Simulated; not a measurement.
# The (100) surface of silicon, 2x1 dimers with F on every atom (bottom of the slab: dihydride, held)

These are HSE06, at the PBE geometry (plane waves to 420 eV, PAW) values and carry that method's errors.

Model: 22-atom slab, 12.0 Å thick at the start with caps and adatoms (thin: gaps and levels are the slab's own), 2x4x1 mesh, Fermi-Dirac 0.025 eV, dipole correction, single point; on the structure that PBE left under its start's symmetry; no spin, no spin-orbit, no U. It is one candidate, not shown to be the stable structure of the face.

* **gap of the slab on its k-mesh**: 1.64 eV
* **highest filled level below the top vacuum level**: 7.14 eV
* **cost**: roughly 9 core-minutes
